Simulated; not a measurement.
A computed series for PbO2: response to strain

The reference is PbO2 (space group Pbcn, No. 60; a = 5.064 Å, b = 5.935 Å, c = 5.480 Å). Axes: x, y, z lie along a, b, c of the conventional cell.

Strains are applied to the cell and any free atomic positions relax; under biaxial strain the out-of-plane vector relaxes too; under stress the whole cell relaxes.

All numbers come from Kohn–Sham DFT with the PBEsol functional, run with PAW and 420 eV plane waves, no SOC.

Notes on the quantities. pressure: mean of the normal stresses, compression positive.

```csv
change,volume per atom,pressure,space group
base,13.72 Å³,0.0 GPa,Pbcn (No. 60)
"biaxial strain +2.40 %, plane normal [001], relaxed out of plane",14.08 Å³,-2.6 GPa,Pbcn (No. 60)
"biaxial strain +4.39 %, plane normal [001], relaxed out of plane",14.36 Å³,-4.3 GPa,Pbcn (No. 60)
"uniaxial stress, 5 GPa compression along x",13.64 Å³,–,Pbcn (No. 60)
tensor shear ε_xz = −0.96 %,13.72 Å³,0.0 GPa,P2/c (No. 13)
```

Stability under load was not tested beyond the relaxation. All final runs are without spin polarisation.
